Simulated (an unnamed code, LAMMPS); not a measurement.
Ge well of 21 atomic layers along [001] in random Si0.3Ge0.7, interfaces one step of a layer

Cell 17.02 × 17.02 × 68.90 Å, Si143Ge721, 864 atoms. Prepared with Tersoff's 1989 multicomponent potential (SiCGe.tersoff) in LAMMPS: minimisation of the atoms' positions in this fixed cell, which leaves the classical structure under a tension of about 3 GPa.

That structure was relaxed on in the same fixed cell with the unnamed code with PBE, support functions at accuracy medium on the grid of 370 eV. Basis: localised support functions (accuracy medium) on a full density matrix. k-points: zone centre alone; occupations: Fermi-Dirac, 0.010 eV; spin polarisation not allowed. Scalar-relativistic, no spin-orbit coupling.

What does DFT change in the classical structure?

The energy falls by 0.4 meV an atom over 3 steps; atoms move by 0.036 Å root mean square, 0.07 Å at most.
| quantity | classical minimum | after DFT steps |
|---|---|---|
| 4-fold atoms (%) | 100.0 | 100.0 |
| spread of bond angles (°) | 0.9 | 1.1 |
